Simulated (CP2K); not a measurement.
Input and output of a relaxation of cell and atoms for BiIO (P4/nmm, 6 atoms in the cell) (CP2K).

Level of theory: PBEsol, GPW, DZVP-MOLOPT-SR-GTH basis, GTH-PBE potentials (GTH_POTENTIALS) in CP2K 2026.2.

```yaml
crystal:
  lattice:
    - [4.07789, 0.00000, 0.00000]
    - [0.00000, 4.07789, 0.00000]
    - [0.00000, 0.00000, 9.78155]
  atoms:
    - { symbol: Bi, position: [0.00000, 0.50000, 0.87329] }
    - { symbol: Bi, position: [0.50000, 0.00000, 0.12671] }
    - { symbol: I, position: [0.50000, 0.00000, 0.68049] }
    - { symbol: I, position: [0.00000, 0.50000, 0.31951] }
    - { symbol: O, position: [0.00000, 0.00000, 0.00000] }
    - { symbol: O, position: [0.50000, 0.50000, 0.00000] }
```

Reference input (self-consistent single point, DFT PBEsol, GPW, DZVP-MOLOPT-SR-GTH basis, GTH-PBE potentials (GTH_POTENTIALS)): CUTOFF = 450 Ry; REL_CUTOFF = 40 Ry; KPOINTS/SCHEME = MONKHORST-PACK 5 5 3; XC_FUNCTIONAL = PBE:PBESOL; Bi/BASIS_SET = DZVP-MOLOPT-SR-GTH; Bi/POTENTIAL = GTH-PBE-q5; I/BASIS_SET = DZVP-MOLOPT-SR-GTH; I/POTENTIAL = GTH-PBE-q7; O/BASIS_SET = DZVP-MOLOPT-SR-GTH; O/POTENTIAL = GTH-PBE-q6; METHOD = GPW; EPS_DEFAULT = 1e-11. This run's input differs from it in these lines:

```diff
@@ -2,3 +2,3 @@
   PROJECT scf
-  RUN_TYPE ENERGY_FORCE
+  RUN_TYPE CELL_OPT
   PRINT_LEVEL LOW
@@ -14,2 +14,3 @@
       EPS_DEFAULT 1E-11
+      EXTRAPOLATION USE_GUESS
     &END QS
@@ -93,2 +94,20 @@
 &END FORCE_EVAL
+&MOTION
+  &CELL_OPT
+    OPTIMIZER BFGS
+    MAX_ITER 60
+    MAX_FORCE 4E-4
+    RMS_FORCE 3E-4
+    EXTERNAL_PRESSURE [GPa] 0
+    PRESSURE_TOLERANCE [bar] 200
+  &END CELL_OPT
+  &PRINT
+    &CELL ON
+    &END CELL
+    &RESTART OFF
+    &END RESTART
+    &RESTART_HISTORY OFF
+    &END RESTART_HISTORY
+  &END PRINT
+&END MOTION
```

Output, abridged:

```
 SCF WAVEFUNCTION OPTIMIZATION

  Step     Update method      Time    Convergence         Total energy    Change
     1 NoMix/Diag. 0.20E+00      -     0.73812613       -65.9581576935 -6.60E+01
     2 Broy./Diag. 0.20E+00      -     0.24242578       -62.3900192404  3.57E+00
     3 Broy./Diag. 0.20E+00      -     0.13935654       -65.2949885950 -2.90E+00
     4 Broy./Diag. 0.20E+00      -     0.06625271       -66.2659403898 -9.71E-01
     5 Broy./Diag. 0.20E+00      -     0.03970785       -65.7092213007  5.57E-01
     6 Broy./Diag. 0.20E+00      -     0.00896483       -65.9758760902 -2.67E-01
   [... 6 lines left out ...]
    13 Broy./Diag. 0.20E+00      -     0.00002255       -65.9442371275  5.08E-05
    14 Broy./Diag. 0.20E+00      -     0.00000238       -65.9443729119 -1.36E-04
    15 Broy./Diag. 0.20E+00      -     0.00000346       -65.9443779808 -5.07E-06
    16 Broy./Diag. 0.20E+00      -     0.00000005       -65.9443777836  1.97E-07
  *** SCF run converged in    16 steps ***

  Overlap energy of the core charge distribution:               0.00000000025838
  Self energy of the core charge distribution:               -155.73262187329240
  Core Hamiltonian energy:                                     37.61964481460737
  Hartree energy:                                              66.18214824153829
  Exchange-correlation energy:                                -14.01354896669695

  Total energy:                                               -65.94437778358532

 ENERGY| Total FORCE_EVAL ( QS ) energy [hartree]            -65.944377678531254

 FORCES| Atomic forces [hartree/bohr]
 FORCES|   Atom     x               y               z               |f|
 FORCES|      1 -1.99154407E-13 -2.00557262E-13 -2.10148383E-03   2.10148383E-03
   [... lines left out ...]
  Total energy:                                               -65.94454281508385
 OPT| Pressure deviation [bar]                                 -14226.5496441141
 OPT| Pressure tolerance [bar]                                    200.0000000000
 OPT| Pressure is converged                                                   NO
  Total energy:                                               -65.94604319839225
 OPT| Pressure deviation [bar]                                    -37.2587862609
 OPT| Pressure tolerance [bar]                                    200.0000000000
 OPT| Pressure is converged                                                  YES
 ***                    GEOMETRY OPTIMIZATION COMPLETED                      ***
   [... lines left out ...]
  Core Hamiltonian energy:                                     37.72015212371616
  Hartree energy:                                              66.12365169834156
  Exchange-correlation energy:                                -14.05722514747643

  Total energy:                                               -65.94604319839225

 ENERGY| Total FORCE_EVAL ( QS ) energy [hartree]            -65.946043198392246
```

The run converged. 

Summary of the result:
```
Property                                                                                             Result
------------------------------------------------  ---------------------------------------------------------
Free energy E − TS                                                                            -1794.4833 eV
Top of the valence band (on the code's own zero)                                                    3.57 eV
Gap on the k-point mesh                                                                             1.39 eV
Pressure                                                                                           0.00 GPa
Largest force (vector length)                                                                    0.011 eV/Å
Final cell                                        a = 4.041 Å, b = 4.040 Å, c = 9.246 Å, α = β = γ = 90.00°
Final volume per atom                                                                              25.16 Å³
Relaxation steps                                                                                         27
```

The starting cell comes from a database of computed structures (which also holds hypothetical and non-ambient phases and stackings), without a prior relaxation at this level. Its lattice was rescaled by a random factor within 2.5 % of one. Spin-orbit coupling is off. Values carry the incompleteness of an atom-centred basis. The potentials were made for another functional than the one used.

Cost on one core of a shared machine: roughly 20 min.
